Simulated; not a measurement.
Defect migration in monoclinic ZrO2 strained by +1.5 % along x and y, z held: interstitial H, charge state +1. Computed with PBE, PAW (plane waves to 420 eV).

Settings: 96 host sites, the strained lattice (strain from the relaxed PBE one, atoms relaxed), the Γ point alone, smearing 0.01 eV, spin-restricted, no image-charge correction. Static, classical nuclei. The charge state is imposed; whether it is stable for some Fermi level was not computed. Sites that were not tried may lie lower.

Barriers: single points on a 2×2×2 k-point mesh shifted by half a step at the bands' geometries.

The step: a concerted move, in which H travels most. Atoms about the jump, Cartesian Å from the middle of the jump, before and after:

| atom | x0 | y0 | z0 | x1 | y1 | z1 |
|---|---|---|---|---|---|---|
| H1 | 0.40 | 0.11 | 0.57 | -0.40 | -0.11 | -0.57 |
| O2 | -1.32 | 0.66 | -1.37 | -1.06 | 0.41 | -1.13 |
| O3 | 1.00 | 0.85 | 0.35 | 1.14 | 0.99 | 0.35 |
| Zr4 | -0.71 | 2.25 | -0.01 | -0.56 | 2.24 | 0.09 |
| O5 | 0.66 | -1.63 | -0.70 | 0.62 | -1.63 | -0.71 |
| O6 | 1.62 | 0.17 | -2.31 | 1.62 | 0.14 | -2.33 |
| O7 | -1.75 | 0.54 | 1.27 | -1.80 | 0.55 | 1.34 |
| Zr8 | 2.51 | -0.61 | -0.49 | 2.40 | -0.51 | -0.41 |
| Zr9 | -0.12 | -0.98 | -2.63 | -0.10 | -1.07 | -2.71 |
| Zr10 | -2.90 | -0.51 | -0.40 | -2.98 | -0.53 | -0.33 |
| O11 | -1.71 | -2.10 | -1.65 | -1.68 | -2.19 | -1.70 |
| O12 | 0.64 | 3.61 | -0.74 | 0.64 | 3.68 | -0.71 |
| O13 | 0.18 | 2.84 | 1.89 | 0.20 | 2.86 | 1.94 |
| O14 | -1.75 | 3.24 | -1.67 | -1.69 | 3.06 | -1.65 |
| O15 | 0.67 | 0.18 | 2.98 | 0.67 | 0.18 | 3.00 |
| Zr16 | 1.93 | 1.69 | 2.30 | 1.92 | 1.65 | 2.26 |
| O17 | -2.19 | -2.04 | 1.00 | -2.19 | -2.04 | 0.97 |
| Zr18 | -1.08 | -1.01 | 2.70 | -1.06 | -0.99 | 2.68 |

Problem. Predict the transition state.

Solution. 
```json
[
 {"atom": "H1", "x": "0.01", "y": "0.37", "z": "-0.46"},
 {"atom": "O2", "x": "-1.01", "y": "0.46", "z": "-1.16"},
 {"atom": "O3", "x": "0.96", "y": "0.82", "z": "0.25"},
 {"atom": "Zr4", "x": "-0.66", "y": "2.30", "z": "0.06"},
 {"atom": "O5", "x": "0.72", "y": "-1.77", "z": "-0.79"},
 {"atom": "O6", "x": "1.64", "y": "0.12", "z": "-2.35"},
 {"atom": "O7", "x": "-1.82", "y": "0.56", "z": "1.33"},
 {"atom": "Zr8", "x": "2.43", "y": "-0.58", "z": "-0.46"},
 {"atom": "Zr9", "x": "-0.11", "y": "-1.05", "z": "-2.68"},
 {"atom": "Zr10", "x": "-2.89", "y": "-0.51", "z": "-0.35"},
 {"atom": "O11", "x": "-1.69", "y": "-2.15", "z": "-1.68"},
 {"atom": "O12", "x": "0.63", "y": "3.66", "z": "-0.73"},
 {"atom": "O13", "x": "0.19", "y": "2.86", "z": "1.89"},
 {"atom": "O14", "x": "-1.74", "y": "3.13", "z": "-1.66"},
 {"atom": "O15", "x": "0.66", "y": "0.19", "z": "2.99"},
 {"atom": "Zr16", "x": "1.90", "y": "1.66", "z": "2.25"},
 {"atom": "O17", "x": "-2.17", "y": "-2.03", "z": "0.98"},
 {"atom": "Zr18", "x": "-1.05", "y": "-0.99", "z": "2.66"}
]
```
It lies 0.71 eV above the start and 0.32 eV above the end. The saddle point's order was not checked.
